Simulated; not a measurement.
# Alloy series in Y

The parent structure is Y in the hcp (Mg type) structure (space group P6_3/mmc, No. 194; a = 3.683 Å, c = 5.698 Å).

The other end (x = 1) is Nb in the hcp (Mg type) structure (space group P6_3/mmc, No. 194; a model cell, its experimental status unchecked): 18.56 Å³/atom, gap zero; this end may not be an ambient phase.

Nb replaces a fraction x of Y; each row is one arrangement (x, atoms in the cell, starting space group or random), fully relaxed.

Computed with Kohn–Sham DFT with the r2SCAN functional, run with PAW and 500 eV plane waves, no spin-orbit coupling.

Notes on the quantities. mixing energy: to 0.01 eV only: unlike meshes or grids; against an end that may be hypothetical.

```
change                        mixing energy  shortest interatomic distance
----------------------------  -------------  -----------------------------
base                                      –                        3.555 Å
x(Nb) = 0.375, 8 atoms, Pm    +0.06 eV/atom                        2.724 Å
x(Nb) = 0.375, 8 atoms, Pmm2  +0.24 eV/atom                        2.797 Å
x(Nb) = 0.625, 8 atoms, P1    +0.12 eV/atom                        2.693 Å
```

These are small ordered cells, not random alloys; other orderings at the same x differ. Whether these cells are dynamically stable was not tested. The final runs are not spin-polarised. Under x(Nb) = 0.625, 8 atoms, P1 the cell changed shape so far that it is another structure. This is not the structure that Nb has at room temperature and ambient pressure.
